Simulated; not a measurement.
Start from MgSe in the wurtzite structure (space group P6_3mc, No. 186; a = 4.257 Å, c = 6.864 Å; a cell from a computed database, its experimental status unchecked). Axes: x lies along a and z along c of the hexagonal cell.

The values are results of DFT with PBE, PAW potentials and a 420 eV plane-wave cutoff, no spin-orbit coupling, earlier PAW set, not measurements.

One thing is altered: the cell is stretched by 3.43 % along y with no lateral relaxation; the atoms relax in the strained cell.

**Question.** Predict the stress tensor and what it implies for the stiffness.

**Answer.** Stress of the strained cell less that of the base (GPa, compression positive):
```
  -1.12    0.00    0.00
   0.00   -2.25    0.00
   0.00    0.00   -1.00
```

Then −Δσ_ii/ε with ε = 0.0343 gives secant stiffness values (nonlinear terms included at this strain): C22 ≈ 66 GPa, C12 ≈ 33 GPa and C23 ≈ 29 GPa.

As a check, the harmonic strain energy −½ V₀ Δσ:ε is 6.5 meV/atom; the computed energy rise is 6.6 meV/atom.

Stability against distortions was not tested. This is not the structure that MgSe has at room temperature and ambient pressure.
